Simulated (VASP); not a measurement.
# SrTiO3: energy against volume

SrTiO3 (cubic perovskite, Pm-3m, 11.514 Å³/atom and stress up to 0.23 GPa in the relaxed cell, cube axes along x, y and z) under an equal strain ε along all three axes. LDA in VASP (plane waves, PAW), 600 eV, 8×8×8 Γ-centred mesh, Gaussian smearing 0.05 eV; ions are relaxed, or left where forces stay under 0.02 eV/Å, within the symmetry of each cell.

Here V stands for volume and E for E less E0.

| volume (Å³/atom) | E less E0 (meV/atom) | pressure (GPa) |
|---|---|---|
| 10.837 | 28.51 | 13.64 |
| 11.004 | 15.90 | 9.79 |
| 11.172 | 7.08 | 6.21 |
| 11.342 | 1.84 | 2.88 |
| 11.514 | 0.00 | -0.23 |
| 11.688 | 1.45 | -3.13 |
| 11.863 | 5.94 | -5.83 |
| 12.040 | 13.39 | -8.34 |
| 12.219 | 23.62 | -10.67 |
| 12.582 | ? | ? |

Fit E against V with the third-order Birch-Murnaghan form, a cubic in V^(-2/3), and predict the withheld value at V = 12.582.

With u = V^(-2/3) - 0.196, the rows have u = 0.008202, 0.006131, 0.004100, 0.002095, 0.000117, -0.001834, -0.003748, -0.005637, -0.007501. Least squares gives E = 0.007 - 9.79·u + 421554·u² + 415680·u³. Residuals (row less fit): -0.005, 0.011, -0.002, -0.001, -0.012, 0.010, -0.004, 0.007, -0.004; standard error 0.010 (degrees of freedom: 5). Its minimum lies at u = 0.000012, so V0 = (0.196012)^(-3/2) = 11.52. There d²E/du² = 843100 and d³E/du³ = 2494000, so B0 = (4/9) × 11.52^(-7/3) × 843100 × 0.160218 = 200 GPa (the last factor turns the table's units into GPa). At the withheld row, u = -0.011144, so E = 0.007 - 9.79 × (-0.011144) + 421554 × (-0.011144)² + 415680 × (-0.011144)³ = 51.893 meV/atom. The calculation gives 51.85 meV/atom, 0.043 meV/atom below the prediction (0.1 % of the range of E in the table). The row lies outside the fitted rows, so this is an extrapolation. From the scatter of the fitted rows alone, a prediction at this place has a standard error of 0.039 meV/atom, so the miss is 1.1 times that.

The primitive cell can neither tilt nor turn polar against its symmetry, as such crystals can under strain. Other structures, which can take over under pressure, weren't tried. The same form fitted to the pressure column gives B0' = 4.4. SrTiO3 is here the ideal cubic form; the compound is cubic at room temperature and distorts, by tilts of its octahedra, at low temperature. Rows are the converged runs of the series near zero and its far end; series whose fitted rows scatter by over a few per cent of the range, as at a crossing or softening among them, aren't shown in this form.
